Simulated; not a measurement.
A structure of Y-slab on GaN-ML (a run towards one local minimum of the spacing) (the planes next to the gap being Ga/N below and Y above; GaN-ML a predicted or substrate-bound sheet, here free; layers strained to one cell) off equilibrium:

```xyz
46
Lattice="9.6211 0.0000 0.0000 -4.8106 8.3322 0.0000 0.0000 0.0000 29.5300" Properties=species:S:1:pos:R:3 pbc="T T T"
Ga     0.0000     1.8516     9.5000
Ga    -1.6035     4.6290     9.5000
Ga    -3.2070     7.4064     9.5000
Ga     3.2070     1.8516     9.5000
Ga     1.6035     4.6290     9.5000
Ga     0.0000     7.4064     9.5000
Ga     6.4141     1.8516     9.5000
Ga     4.8106     4.6290     9.5000
Ga     3.2070     7.4064     9.5000
N      1.6035     0.9258     9.5000
N      0.0000     3.7032     9.5000
N     -1.6035     6.4806     9.5000
N      4.8106     0.9258     9.5000
N      3.2071     3.7032     9.5000
N      1.6035     6.4806     9.5000
N      8.0176     0.9258     9.5000
N      6.4141     3.7032     9.5000
N      4.8106     6.4806     9.5000
Y      0.6872     1.9838    11.6000
Y      0.0000     5.5548    11.6000
Y      4.1234     0.7935    11.6000
Y      3.4361     4.3645    11.6000
Y      2.7489     7.9354    11.6000
Y      6.8722     3.1742    11.6000
Y     -3.4361     6.7451    11.6000
Y      2.0617     0.3968    14.4100
Y      1.3744     3.9677    14.4100
Y      0.6872     7.5386    14.4100
Y      4.8106     2.7774    14.4100
Y      4.1234     6.3483    14.4100
Y      8.2467     1.5871    14.4100
Y     -2.0617     5.1580    14.4100
Y      0.6872     1.9838    17.2200
Y      0.0000     5.5548    17.2200
Y      4.1234     0.7935    17.2200
Y      3.4361     4.3645    17.2200
Y      2.7489     7.9354    17.2200
Y      6.8722     3.1742    17.2200
Y     -3.4361     6.7451    17.2200
Y      2.0617     0.3968    20.0300
Y      1.3744     3.9677    20.0300
Y      0.6872     7.5386    20.0300
Y      4.8106     2.7774    20.0300
Y      4.1234     6.3483    20.0300
Y      8.2467     1.5871    20.0300
Y     -2.0617     5.1580    20.0300
```

These are PBE+D3(BJ) (plane waves to 420 eV, PAW) values and carry that method's errors. No spin–orbit coupling. Its k-point mesh 4×4×1, Fermi–Dirac width 0.05 eV. A dipole correction is on.

**Question.** What forces act on the atoms (eV/Å, in the order given)?

**Answer.** 
```
atom      Fx      Fy      Fz
----  ------  ------  ------
Ga1   -2.711  -0.529  -7.236
Ga2   -0.318   0.335  -0.586
Ga3    0.898   2.612  -7.236
Ga4   -1.021   1.557  -1.713
Ga5   -0.131  -0.443  -0.586
Ga6    0.450   0.108  -0.586
Ga7   -0.838  -1.662  -1.713
Ga8    1.858   0.106  -1.713
Ga9    1.813  -2.084  -7.236
N10   -0.112  -0.199  -0.624
N11    0.117   0.098  -0.637
N12    0.027  -0.150  -0.637
N13   -0.411   0.100  -1.670
N14    0.293   0.306  -1.670
N15   -0.143   0.052  -0.637
N16    0.228   0.003  -0.624
N17    0.119  -0.406  -1.670
N18   -0.116   0.196  -0.624
Y19    2.833   0.802   7.815
Y20    0.000   0.000   1.641
Y21    1.130  -0.498   4.291
Y22   -0.996  -0.729   4.291
Y23   -2.111   2.052   7.815
Y24   -0.133   1.228   4.291
Y25   -0.721  -2.855   7.815
Y26   -0.154   0.011  -0.115
Y27   -0.038  -0.081  -0.185
Y28    0.089   0.007  -0.185
Y29    0.000   0.000   0.152
Y30    0.087   0.128  -0.115
Y31    0.068  -0.139  -0.115
Y32   -0.051   0.073  -0.185
Y33   -0.043  -0.024   0.194
Y34    0.000   0.000   0.225
Y35   -0.015  -0.001   0.104
Y36    0.007   0.014   0.104
Y37    0.042  -0.025   0.194
Y38    0.008  -0.013   0.104
Y39    0.001   0.049   0.194
Y40    0.001  -0.003  -0.118
Y41   -0.006  -0.004  -0.143
Y42    0.007  -0.003  -0.143
Y43    0.000   0.000  -0.148
Y44   -0.003   0.000  -0.118
Y45    0.002   0.003  -0.118
Y46   -0.001   0.008  -0.143
```
